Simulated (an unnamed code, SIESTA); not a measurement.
Code comparison for NbRu (P1, 2 atoms in the cell)

Self-consistent single point.

```
NbRu
1.0
    3.05347     0.00000     0.00000
    0.00000     3.05347     0.00000
    0.00000     0.00000     3.42502
Nb Ru
1 1
Direct
  0.00173   0.00592   0.99723
  0.49827   0.49408   0.50277
```

Shared settings, as the unnamed code writes them: kpoints.mp_grid.grid = 8 8 7; magnetization.spin_orbit = true; scf.occupations.method = fermi_dirac; scf.occupations.width = 0.0073 Ry. Potentials and cutoffs stand in the table.

```csv
code,model,pressure (GPa),largest force (eV/Å),cutoff
unnamed code,"PBEsol with spin-orbit coupling, PAW files made with PBE",-7.37,0.155,default
SIESTA,"GGA PBEsol with spin-orbit coupling, numerical atomic orbitals DZP, PseudoDojo PBEsol fully relativistic norm-conserving potentials (rewritten from UPF to PSML)",–,0.188,grid 350 Ry
```

A dash marks a value that a program does not give, or that is left out as unsure.

The spread over the programs that give each value: largest force within 0.033 eV/Å.

SIESTA uses small atom-centred bases, whose incompleteness enters pressures, forces and empty levels differently from a plane-wave cutoff.

The starting cell comes from a database of computed structures (which also holds hypothetical and non-ambient phases and stackings), without a prior relaxation at this level. Its atoms were displaced at random from the sites of space group no. 123.

Left out of this page: Elk (not drawn, or without a comparable value).

Keys are those of the unnamed code.
